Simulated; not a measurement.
A 65-atom cell of Mg on the Ga site + 1 H in zinc-blende GaN, charge 0, off equilibrium (a step of a relaxation). The numbers are results of PBE, PAW (plane waves to 420 eV), not measurements. 2×2×2 shifted k-points, no spin polarisation. The relaxation began from host sites, with small random moves. Other starts of this defect can end lower.

```
65
Lattice="9.097 0.000 0.000 0.000 0.000 -9.097 0.000 9.097 0.000" Properties=species:S:1:pos:R:3 pbc="T T T"
Mg    -0.260     0.311     0.314
Ga    -0.027     2.269    -2.269
Ga     2.284     2.284     0.018
Ga     2.330     0.053    -2.317
N      1.139     3.406    -1.132
N      1.139     1.120    -3.395
N      3.394     1.124    -1.152
N      3.414     3.407    -3.423
Ga    -0.016     4.552     0.008
Ga    -0.019     6.777    -2.331
Ga     2.269     6.766     0.000
Ga     2.279     4.538    -2.288
N      1.315     7.765    -1.293
N      1.152     5.668    -3.431
N      3.436     5.661    -1.161
N      3.425     7.952    -3.434
Ga    -0.015    -0.002    -4.567
Ga    -0.005     2.303    -6.797
Ga     2.274     2.274    -4.543
Ga     2.266    -0.015    -6.808
N      1.152     3.420    -5.672
N      1.148     1.160    -7.952
N      3.403     1.137    -5.681
N      3.416     3.407    -7.969
Ga    -0.007     4.544    -4.548
Ga     0.015     6.842    -6.796
Ga     2.296     6.811    -4.549
Ga     2.279     4.537    -6.828
N      1.126     7.950    -5.706
N      1.131     5.705    -7.975
N      3.417     5.678    -5.697
N      3.402     7.970    -7.966
Ga     4.551     0.001     0.026
Ga     4.547     2.277    -2.277
Ga     6.784     2.312    -0.005
Ga     6.816    -0.002    -2.246
N      5.670     3.421    -1.152
N      5.663     1.139    -3.416
N      7.904     1.197    -1.186
N      7.963     3.410    -3.420
Ga     4.545     4.547    -0.001
Ga     4.550     6.816    -2.286
Ga     6.775     6.831     0.012
Ga     6.820     4.549    -2.278
N      5.699     7.947    -1.137
N      5.699     5.678    -3.421
N      7.969     5.677    -1.146
N      7.964     7.953    -3.423
Ga     4.550    -0.003    -4.553
Ga     4.539     2.268    -6.814
Ga     6.806     2.284    -4.532
Ga     6.801     0.005    -6.795
N      5.690     3.404    -5.698
N      5.675     1.141    -7.965
N      7.959     1.130    -5.686
N      7.951     3.420    -7.972
Ga     4.558     4.550    -4.554
Ga     4.548     6.816    -6.830
Ga     6.832     6.835    -4.544
Ga     6.818     4.563    -6.812
N      5.670     7.946    -5.669
N      5.677     5.687    -7.969
N      7.967     5.681    -5.681
N      7.924     7.956    -7.917
H      0.746    -0.742    -0.681
```

Question: Which atoms (counted from 1) feel the largest forces, and how much energy is released by the end of this relaxation?

Answer: 
| atom | Fx | Fy | Fz | size (eV/Å) |
|---|---|---|---|---|
| N22 | 1.83 | 1.06 | 1.36 | 2.51 |
| Mg1 | -1.48 | -0.06 | -0.83 | 1.70 |
| Ga11 | 1.40 | -0.42 | 0.46 | 1.54 |
| N13 | -0.76 | 1.19 | -0.13 | 1.42 |
| N64 | -0.56 | -1.17 | 0.37 | 1.35 |
| Ga43 | 1.08 | 0.08 | 0.19 | 1.10 |
Relaxation lowers the energy by 0.56 eV.
